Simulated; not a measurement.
Input:

```xyz
4
Lattice="4.6916 0.0000 0.0000 0.0000 6.6350 0.0000 0.0000 0.0000 17.3458" Properties=species:S:1:pos:R:3 pbc="T T T"
Sb     3.5187     3.0694     7.1801
In     1.1729     1.9068     8.3387
Sb     5.8645     6.3869    10.1657
In     3.5187     5.2243     9.0071
```

No spin polarisation.

Method: PBE (PAW; 420 eV plane waves; spin-orbit coupling left out), earlier PAW set. Γ-centred 10×7×1 mesh, Fermi–Dirac width 0.05 eV. The cell is a slab with vacuum along z.

### Question
Predict the layer's space group (with vacuum).

### Answer
Pmn2_1 (No. 31).

### Question
Predict the valence-band top at Γ (three highest levels, from the VBM).

### Answer
0.00, -0.89, -1.22 eV.

### Question
Predict the gap character.

### Answer
Indirect, Γ → Γ–Z (80 % along).

Spin-orbit coupling, missing from the scalar runs, can matter with Sb. Stability against distortions was not tested. The cell was made from InSb in the zinc blende structure (space group F-43m, No. 216) by this change: a free-standing slab of 2 layers (4 atoms, 2 a layer) is cut normal to [110], with 15 Å of vacuum and the in-plane cell held at bulk.
